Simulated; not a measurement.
Reference: Rh (Fm-3m), PBEsol, DFPT electron-phonon coupling, linearised Boltzmann equation (plane waves, PAW, scalar-relativistic); axes and stresses refer to this cell.

```yaml
crystal:
  lattice:
    - [0.00000, 1.88980, 1.88980]
    - [1.88980, 0.00000, 1.88980]
    - [1.88980, 1.88980, 0.00000]
  atoms:
    - { symbol: Rh, position: [0.00000, 0.00000, 0.00000] }
```

The electron-phonon coupling λ comes out as 0.37 and the mean free path at 300 K is 8.3 nm. The resistivity at 300 K is 4.3 μΩ·cm.

```
Change                      electron-phonon coupling λ  mean free path at 300 K  resistivity at 300 K
--------------------------  --------------------------  -----------------------  --------------------
functional LDA                                       ?                        ?             4.0 μΩ·cm
functional PBE                                    0.39                   7.5 nm             4.9 μΩ·cm
hydrostatic pressure 5 GPa                        0.36                   8.9 nm                     ?
```

Task: Some entries are withheld; supply them.

Result: 
- functional LDA, electron-phonon coupling λ: 0.37
- functional LDA, mean free path at 300 K: 8.7 nm
- hydrostatic pressure 5 GPa, resistivity at 300 K: 4.0 μΩ·cm

Metals; harmonic phonons alone scatter; means over directions. The mean free path is weighted by the current that each state carries. Halving the electron mesh moves these values by up to 6 %; q meshes are mostly untested. Spin-orbit coupling is left out unless a row names it. Stresses and pressures are the targets of the relaxation.  The structure type is held under load, also where the real crystal would transform.
